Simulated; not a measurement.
# Ag on the Zr site in metastable polar orthorhombic ZrO2

Calculation: PBE, PAW (plane waves to 420 eV). Cell: 96 sites, 2×2×2 repeats of a cell of 12 atoms; final energies on a 2×2×2 shifted mesh. Site at the start: the Zr site. Energies of charged states are corrected for periodic images (point charge plus alignment at distant sites). Dielectric constants: PBE linear response of the host. Finite-size and sampling errors can reach tenths of an eV here.  Spin–orbit coupling is left out. Each state is the lowest found from its start.

Formation energies E_f are given with the Fermi level at the valence-band maximum. Chemical conditions: O-rich (Δμ(Zr) = -10.19 eV, Δμ(Ag) = -0.14 eV, bounded by Ag2O (Pn-3m); only phases computed here count, gases as isolated molecules at 0 K). Reference phases: Ag: fcc Ag, Zr: hcp Zr.

Charges with a result: +1, 0, −1, −2, −3. Others weren't obtained, and one of them could lie lower, also by skipping a charge.

```
charge         moment (μB)  point group  largest move off a lattice site (Å)  image correction with alignment (eV)  E_f, O-rich (eV)  above the lowest spin state (eV)
------  ------------------  -----------  -----------------------------------  ------------------------------------  ----------------  --------------------------------
+1†     not spin-polarised            –                                 0.31                                  0.00                 –                              0.00
0                      1.0           C1                                 0.43                                  0.00              1.92                              0.00
−1      not spin-polarised           C1                                 0.60                                  0.11              2.34                              0.00
−1                     0.0           C1                                 0.60                                  0.11              2.34                              0.00
−2                     1.0           C1                                 0.55                                  0.33              3.45                              0.00
−3      not spin-polarised           C1                                 0.48                                  0.69              5.19                              0.00
```

† Not settled in this cell, so no level is given: charge +1: level within 0.1 eV of a band edge or past it.

Point groups are those of the whole cell at tolerances of 0.03 and 0.1 Å ("near" where only the looser one holds); none is given for unsettled states.

Only charge −1 was started from two different moments. For the other charges one spin state was tried, so the 0.00 in the last column compares nothing there, and a high-spin neutral state could lie lower and shift ε(0/−1).

Starting moments that weren't kept: charge −1 began with 2 μB and ended with 0.0.

Transition levels above the valence-band maximum: ε(0/−1) = 0.42 eV; ε(−1/−2) = 1.11 eV; ε(−2/−3) = 1.74 eV. On the lower envelope of the bound states, inside the gap: (0/−1) at 0.42 eV; (−1/−2) at 1.11 eV; (−2/−3) at 1.74 eV.

Flagged in the runs: a host whose relaxation on this sampling wasn't shown to rest, a strain field that reaches the edge of the cell.

All states together cost about 6 core-hours (a rough figure).
